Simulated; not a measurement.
## Amorphous La$_{6}$B$_{18}$O$_{36}$

It comes from a melt-quench run on a machine-learned potential (CHGNet), relaxed afterwards by DFT. O atoms were pushed apart under 1.9 Å during the dynamics, to hinder bonds among them. The hot cell started wider than the set density and was brought back towards it in steps. It is the lowest in DFT energy of 2 quenches. It is a model cell: composition and starting density were chosen by hand, and all elements were melted together. No dispersion term was used.

Methods: PBE, scalar-relativistic without spin-orbit coupling; r2SCAN, scalar-relativistic without spin-orbit coupling; HSE06, scalar-relativistic without spin-orbit coupling. Geometry, pressure, stress and energy are those of the PBE run. Its sampling: a 2×2×2 Γ-centred mesh; Fermi-Dirac width 0.02 eV; no spin polarisation. Other functionals are single points at the zone centre (r2SCAN at 500 eV; exact exchange cut at the cell's faces), free to take moments where seeds were set. At PBE the levels at both edges of the gap are localised (band-tail or defect states).

The number of atoms in the cell comes out as 60. The density (volume relaxed, without dispersion) is 3.44 g/cm³. The volume per atom is 12.92 Å³ and the pressure on a 2×2×2 Γ-centred mesh comes out as 0.02 GPa. The largest force and stress component on that mesh (the relaxation ran on the zone centre alone) is 0.06 eV/Å and 0.1 GPa and the energy relative to B2O3 (P3_121) + hexagonal La2O3 (lowest mix at this level among the phases computed, not always the ambient ones) is -0.032 eV/atom. The gap between localised states on a 2×2×2 Γ-centred mesh (PBE) is 4.12 eV. The gap between localised states at the zone centre (PBE) comes out as 4.15 eV and the gap between localised states at the zone centre (r2SCAN) is 4.78 eV. The gap between localised states at the zone centre (HSE06) is 6.25 eV.

Neighbours within La-La 3.96 Å, La-B 2.90 Å, La-O 2.98 Å, B-B 1.97 Å, B-O 1.70 Å, O-O 1.58 Å count as bonded. Two cations that share two anions don't count as bonded, nor two that share one unless they lie closer than La-La 3.85 Å, La-B 2.82 Å, B-B 1.80 Å.

```yaml
Mean coordination of La by anions: 7.00 (1 with 6, 4 with 7, 1 with 8)
Mean coordination of B by anions: 3.06 (17 with 3, 1 with 4)
Mean coordination of O: 2.69 (15 with 2, 17 with 3, 4 with 4)
Mean B-O bond: 1.390 Å (spread 0.044 Å, 55 counted)
Mean La-O bond: 2.547 Å (spread 0.164 Å, 42 counted)
```

Its density started from a set value of 3.33 g/cm³. The quench (nominally 300 K/ps over its main leg) was far faster than any real one, so the model tends to hold more defects than a real film. One small periodic cell is one sample of the glass; other quenches scatter about these values. Volume and shape were free in the relaxation.
